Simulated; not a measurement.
Start of a relaxation of SiC/AlN (001) superlattice on SiC, mixed-cation interfaces in a 2x1 pattern (AlN held in this type, which need not be the stable form):

```xyz
48
Lattice="6.1941 0.0000 0.0000 0.0000 3.0971 0.0000 0.0000 0.0000 26.3807" Properties=species:S:1:pos:R:3 pbc="T T T"
Al     0.0000     0.0000    26.3807
Si     3.0970     0.0000     0.0000
C      1.5485     0.0000     1.0950
C      4.6456     0.0000     1.0950
Si     1.5485     1.5485     2.1899
Si     4.6456     1.5485     2.1899
C      0.0000     1.5485     3.2848
C      3.0970     1.5485     3.2848
Si     0.0000     0.0000     4.3798
Si     3.0970     0.0000     4.3798
C      1.5485     0.0000     5.4747
C      4.6456     0.0000     5.4747
Si     1.5485     1.5485     6.5697
Si     4.6456     1.5485     6.5697
C      0.0000     1.5485     7.6646
C      3.0970     1.5485     7.6646
Si     0.0000     0.0000     8.7596
Si     3.0970     0.0000     8.7596
C      1.5485     0.0000     9.8545
C      4.6456     0.0000     9.8545
Si     1.5485     1.5485    10.9495
Si     4.6456     1.5485    10.9495
C      0.0000     1.5485    12.0444
C      3.0970     1.5485    12.0444
Al     0.0000     0.0000    13.1394
Si     3.0970     0.0000    13.1394
N      1.5485     0.0000    14.2428
N      4.6456     0.0000    14.2428
Al     1.5485     1.5485    15.3462
Al     4.6456     1.5485    15.3462
N      0.0000     1.5485    16.4497
N      3.0970     1.5485    16.4497
Al     0.0000     0.0000    17.5531
Al     3.0970     0.0000    17.5531
N      1.5485     0.0000    18.6566
N      4.6456     0.0000    18.6566
Al     1.5485     1.5485    19.7600
Al     4.6456     1.5485    19.7600
N      0.0000     1.5485    20.8635
N      3.0970     1.5485    20.8635
Al     0.0000     0.0000    21.9669
Al     3.0970     0.0000    21.9669
N      1.5485     0.0000    23.0704
N      4.6456     0.0000    23.0704
Al     1.5485     1.5485    24.1738
Al     4.6456     1.5485    24.1738
N      0.0000     1.5485    25.2773
N      3.0970     1.5485    25.2773
```

Computed with PBE (plane waves to 420 eV, PAW). Spin–orbit coupling is left out. Its k-point mesh 4×8×1, Fermi–Dirac width 0.01 eV.

Held fixed: cell quantities a, b, angles; free forces relaxed under 0.025 eV/Å.

**Question.** What does it relax into, and how much energy is released?

**Answer.** The energy falls by 0.557 eV, and the end has space group Pmm2, which the start had and the run cannot lower.

```xyz
48
Lattice="6.1941 0.0000 0.0000 0.0000 3.0971 0.0000 0.0000 0.0000 26.4008" Properties=species:S:1:pos:R:3 pbc="T T T"
Al     0.0000     0.0000    26.3682
Si     3.0971     0.0000     0.0721
C      1.5958     0.0000     1.1039
C      4.5983     0.0000     1.1039
Si     1.5673     1.5485     2.1935
Si     4.6268     1.5485     2.1935
C      0.0000     1.5485     3.2670
C      3.0971     1.5485     3.3127
Si     0.0000     0.0000     4.3737
Si     3.0971     0.0000     4.3979
C      1.5401     0.0000     5.4793
C      4.6540     0.0000     5.4793
Si     1.5428     1.5485     6.5753
Si     4.6513     1.5485     6.5753
C      0.0000     1.5485     7.6806
C      3.0971     1.5485     7.6569
Si     0.0000     0.0000     8.7776
Si     3.0971     0.0000     8.7520
C      1.5688     0.0000     9.8579
C      4.6253     0.0000     9.8579
Si     1.5272     1.5485    10.9566
Si     4.6669     1.5485    10.9566
C      0.0000     1.5485    11.9959
C      3.0971     1.5485    12.1030
Al     0.0000     0.0000    13.1161
Si     3.0971     0.0000    13.1592
N      1.6361     0.0000    14.2497
N      4.5580     0.0000    14.2497
Al     1.5791     1.5485    15.3497
Al     4.6150     1.5485    15.3497
N      0.0000     1.5485    16.4165
N      3.0971     1.5485    16.4883
Al     0.0000     0.0000    17.5425
Al     3.0971     0.0000    17.5807
N      1.5355     0.0000    18.6657
N      4.6586     0.0000    18.6657
Al     1.5395     1.5485    19.7744
Al     4.6546     1.5485    19.7744
N      0.0000     1.5485    20.8950
N      3.0971     1.5485    20.8635
Al     0.0000     0.0000    22.0048
Al     3.0971     0.0000    21.9710
N      1.5715     0.0000    23.0928
N      4.6226     0.0000    23.0928
Al     1.5396     1.5485    24.1986
Al     4.6545     1.5485    24.1986
N      0.0000     1.5485    25.2350
N      3.0971     1.5485    25.3695
```
